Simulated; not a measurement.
Functionals compared on F on the 1x1 (0001) surface of Ti3Al (cut with top plane Al + 3 Ti), one in a 1x1 cell, started at the site 'top Ti', in the program (plane waves, PAW). The structure was relaxed with PBE; the other rows are single points on it, each with its references at the same level. Cutoff 420 eV (500 eV for r2SCAN).

Host crystal: Ti3Al, a metal or without a clear band gap (PBE).

Model: 17-atom slab, 7.1 Å thick at the start under the adsorbate (thin: gaps and levels are the slab's own), 6x6x1 mesh, Fermi-Dirac 0.1 eV, dipole correction, 8 atoms held, the rest relaxed; symmetry of the start imposed; no spin, no spin-orbit, no U, no dispersion correction. At the end it is bonded to 3 Ti. In PBE it is, or lies within 0.03 eV of, the lowest of the starts that converged. These notes are the PBE run's. Adsorption energies are against ½ F2(g). A negative adsorption energy means that the adsorbate is more stable on the surface than in its reference.

```tsv
functional	adsorption energy (eV)	work function of the top face (eV)	change of the work function (eV)	rough cost of the single point
PBE	-5.46	4.10	-0.21	–
RPBE	-5.24	3.97	-0.21	around 2.2 core-minutes (rough)
r2SCAN	?	?	?	roughly 4 core-minutes
```

Complete the blanks.


- r2SCAN, adsorption energy (eV): -6.01
- r2SCAN, work function of the top face (eV): 4.15
- r2SCAN, change of the work function (eV): -0.21

The program is an electronic-structure code.
